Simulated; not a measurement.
What x(Co) = 0.25, 6 atoms, Pm does to TiTe2

Take TiTe$_{2}$ in the CdI2 type structure (space group P-3m1, No. 164; a = 3.6178 Å, c = 6.2248 Å; layered, stacked along the Cartesian z axis) as the base.

The other end (x = 1) is TiCo2 (space group P-3m1, No. 164; ferromagnetic; a hypothetical phase, not in the database extracts checked): 11.52 Å³/atom, gap zero; this end may not be an ambient phase.

It is then changed as follows: Co replaces 25.0 % of the Te, ordered in a cell of 6 atoms (starting symmetry Pm) and fully relaxed.

Level of theory: PBEsol-D3(BJ)/PAW, spin-orbit coupling left out. Γ-centred 9×13×7 mesh, Fermi–Dirac width 0.05 eV, for the changed cell.

| quantity | base | changed | shift |
|---|---|---|---|
| volume per atom | 23.52 Å³ | 20.70 Å³ | -2.82 Å³ |
| density | 7.13 g/cm³ | 7.19 g/cm³ | +0.054 g/cm³ |
| shortest interatomic distance | 2.712 Å | 2.244 Å | -0.468 Å |
| band gap | zero | zero | – |
| mixing energy (to 0.01 eV only: unlike meshes or grids) (against an end that may be hypothetical) | – | +0.21 eV/atom | – |
| deviation of the volume from the linear (Vegard-type) interpolation | – | +0.9 % | – |

Cost of the whole job for the changed cell (relaxation, final SCF and bands): around 80 core-minutes (rough).

Other magnetic orders, which the real material may have, were not ruled out. Each cell is one ordered arrangement of few atoms, which overstates ordering effects compared with a random alloy. Stability against distortions was not tested. Starting moments died away, wholly or in part, for x(Co) = 0.25, 6 atoms, Pm; another magnetic solution may exist. Spin-polarised in the final run: TiCo2; the other runs are not. An odd electron count without spin: Ti2CoTe3. TiCo2 changed shape or symmetry markedly on relaxing and may have left the parent's structure type. Under x(Co) = 0.25, 6 atoms, Pm the cell changed shape so far that it is another structure. The program warned that a D3 coordination switch lies within reach, so dispersion energies are less smooth here.
